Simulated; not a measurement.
## PbI2: one layer a cell, next layer shifted by a/√3 one way, start R-3m

Base system: PbI₂ in the CdI2 type structure (space group P-3m1, No. 164; a = 4.4389 Å, c = 6.7413 Å; layered).

The change: the layers are restacked (one layer a cell, next layer shifted by a/√3 one way, start R-3m; a/√3 is a third of the long diagonal of a hexagonal layer's cell, and shifts in brackets are in units of the in-plane vectors) and relaxed.

Computed with PBEsol-D3(BJ), PAW, 420 eV (scalar-relativistic without spin-orbit coupling). k-mesh 9×9×9 (Γ-centred); smearing 0.05 eV (Fermi–Dirac), for the changed cell.

- Volume per atom: 38.65 Å³ (base 38.35 Å³)
- Density: 6.60 g/cm³ (base 6.65 g/cm³)
- Energy relative to the base (σ→0): +5 meV/atom
- Band gap: 1.94 eV (base 1.92 eV)
- Gap character (in this cell's own zone, which can be folded): direct at T
- Gap between layers: 3.04 Å

Spin-orbit coupling, missing from the scalar runs, can matter with I and Pb. No phonon test of stability was made. k-point labels follow each cell's own Brillouin zone.
